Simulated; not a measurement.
Total g(r) from a molecular-dynamics run [in the run: one k-point, which a denser mesh shifts by 0.0 GPa in pressure and 0.02 eV/Å in forces]. Computed with PBE (plane waves, PAW).

```json
[
 {"r (Å)": "1.02", "g(r)": "0.00"},
 {"r (Å)": "1.14", "g(r)": "0.00"},
 {"r (Å)": "1.26", "g(r)": "0.00"},
 {"r (Å)": "1.38", "g(r)": "0.00"},
 {"r (Å)": "1.50", "g(r)": "0.00"},
 {"r (Å)": "1.62", "g(r)": "0.00"},
 {"r (Å)": "1.74", "g(r)": "0.00"},
 {"r (Å)": "1.86", "g(r)": "0.00"},
 {"r (Å)": "1.98", "g(r)": "0.00"},
 {"r (Å)": "2.10", "g(r)": "0.00"},
 {"r (Å)": "2.22", "g(r)": "0.87"},
 {"r (Å)": "2.34", "g(r)": "5.19"},
 {"r (Å)": "2.46", "g(r)": "2.62"},
 {"r (Å)": "2.58", "g(r)": "0.75"},
 {"r (Å)": "2.70", "g(r)": "3.46"},
 {"r (Å)": "2.82", "g(r)": "1.77"},
 {"r (Å)": "2.94", "g(r)": "0.08"},
 {"r (Å)": "3.06", "g(r)": "0.00"},
 {"r (Å)": "3.18", "g(r)": "0.00"},
 {"r (Å)": "3.30", "g(r)": "0.00"},
 {"r (Å)": "3.42", "g(r)": "0.05"},
 {"r (Å)": "3.54", "g(r)": "0.55"},
 {"r (Å)": "3.66", "g(r)": "0.91"},
 {"r (Å)": "3.78", "g(r)": "0.85"},
 {"r (Å)": "3.90", "g(r)": "1.42"},
 {"r (Å)": "4.02", "g(r)": "0.87"},
 {"r (Å)": "4.14", "g(r)": "1.28"},
 {"r (Å)": "4.26", "g(r)": "1.53"},
 {"r (Å)": "4.38", "g(r)": "2.29"}
]
```

Question: Which system gave this curve?
A) Al (fcc), crystal, 300 K
B) Si15B, liquid, 1459 K (no melting point cited, so perhaps supercooled)
C) SiO2 (α-quartz start), crystal, 314 K
D) CoSi (B20 type), crystal, 309 K, 2.3 GPa

Answer: D, CoSi (B20 type), crystal, 309 K, 2.3 GPa
